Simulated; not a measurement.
# A computed series for Ba2ScCuO4: element substitutions

Consider Ba₂ScCuO₄ (space group P4/mmm, No. 123; a = 4.1321 Å, c = 7.9568 Å; as relaxed here from a computed database's structure, its experimental status unchecked).

Each row replaces one element on all its sites; cell and atoms are relaxed.

Calculations: r2SCAN, PAW, 500 eV (without spin-orbit coupling).

| change | c/a ratio | lattice parameter a | band gap |
|---|---|---|---|
| base | 1.926 | 4.132 Å | 2.37 eV |
| Ba → Sr | ? | ? | ? |
| Cu → Al | 1.919 | 4.180 Å | zero |
| Sc → V | 1.982 | 3.990 Å | zero |

### Question
Some entries are withheld; estimate them.

### Answer

- Ba → Sr, c/a ratio: 1.967
- Ba → Sr, lattice parameter a: 4.019 Å
- Ba → Sr, band gap: 2.19 eV

No phonon test of stability was made. As relaxed here, Sr2ScCuO4, Ba2ScAlO4 and Ba2VCuO4 are hypothetical phases, not in the database extracts checked. No Hubbard U is applied and the magnetic state is the run's own (Ba2VCuO4 ferromagnetic); small cells can't hold the antiferromagnetic order that many such compounds have, so gaps and moments can be off. Spin-polarised in the final run: Ba2VCuO4; the other runs are not. With Al3+ in place of Cu+, Ba2ScAlO4 has two electrons per formula unit beyond charge balance, which fits its zero gap. The zero gap of Ba2VCuO4, with its partly filled V 3d shell, can be the functional's error.
